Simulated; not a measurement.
Start of a relaxation of a single chain of Nb4ITe12 cut from its crystal, 17 atoms a period:

```yaml
crystal:
  lattice:
    - [18.50000, 0.00000, 0.00000]
    - [0.00000, 18.50000, 0.00000]
    - [0.00000, 0.00000, 6.14700]
  atoms:
    - { symbol: Nb, position: [0.41376, 0.44564, 0.00000] }
    - { symbol: Te, position: [0.49939, 0.31677, 0.93910] }
    - { symbol: Te, position: [0.66486, 0.41969, 0.93730] }
    - { symbol: Nb, position: [0.58624, 0.55436, 0.00000] }
    - { symbol: Te, position: [0.50061, 0.68323, 0.93910] }
    - { symbol: Te, position: [0.33514, 0.58031, 0.93730] }
    - { symbol: I, position: [0.50000, 0.50000, 0.62130] }
    - { symbol: Nb, position: [0.55424, 0.41413, 0.24080] }
    - { symbol: Nb, position: [0.44576, 0.58587, 0.24080] }
    - { symbol: Te, position: [0.69373, 0.61997, 0.74730] }
    - { symbol: Te, position: [0.30627, 0.38003, 0.74730] }
    - { symbol: Te, position: [0.68300, 0.50000, 0.30330] }
    - { symbol: Te, position: [0.31700, 0.50000, 0.30330] }
    - { symbol: Te, position: [0.42153, 0.33563, 0.30730] }
    - { symbol: Te, position: [0.57847, 0.66437, 0.30730] }
    - { symbol: Te, position: [0.62020, 0.30827, 0.49860] }
    - { symbol: Te, position: [0.37980, 0.69173, 0.49860] }
```

Method: PBE+D3(BJ) (plane waves to 420 eV, PAW). Mesh 1×1×10. No spin polarisation, so a magnetic state wasn't tested. Periodic along z alone, with about 11 Å of vacuum beside it. A model cut from a filed crystal. Values not marked SOC lack spin–orbit coupling. On relaxing, bonds broke or formed, so the name tells the start alone. Fermi–Dirac width 0.05 eV. Atoms and the period are free.

Q: What does it relax into, and how much energy is released?

A: The free energy falls by 1.514 eV a period.

```yaml
crystal:
  lattice:
    - [18.50000, 0.00000, 0.00000]
    - [0.00000, 18.50000, 0.00000]
    - [0.00000, 0.00000, 6.00477]
  atoms:
    - { symbol: Nb, position: [0.41668, 0.44794, 0.99860] }
    - { symbol: Te, position: [0.50143, 0.31700, 0.92062] }
    - { symbol: Te, position: [0.66384, 0.41847, 0.92062] }
    - { symbol: Nb, position: [0.58332, 0.55206, 0.99860] }
    - { symbol: Te, position: [0.49857, 0.68300, 0.92062] }
    - { symbol: Te, position: [0.33616, 0.58153, 0.92062] }
    - { symbol: I, position: [0.50000, 0.50000, 0.62169] }
    - { symbol: Nb, position: [0.55200, 0.41677, 0.24478] }
    - { symbol: Nb, position: [0.44800, 0.58323, 0.24478] }
    - { symbol: Te, position: [0.67586, 0.60987, 0.69494] }
    - { symbol: Te, position: [0.32414, 0.39013, 0.69494] }
    - { symbol: Te, position: [0.68302, 0.50143, 0.32278] }
    - { symbol: Te, position: [0.31698, 0.49857, 0.32278] }
    - { symbol: Te, position: [0.41846, 0.33614, 0.32279] }
    - { symbol: Te, position: [0.58154, 0.66386, 0.32279] }
    - { symbol: Te, position: [0.60985, 0.32418, 0.54838] }
    - { symbol: Te, position: [0.39015, 0.67582, 0.54838] }
```
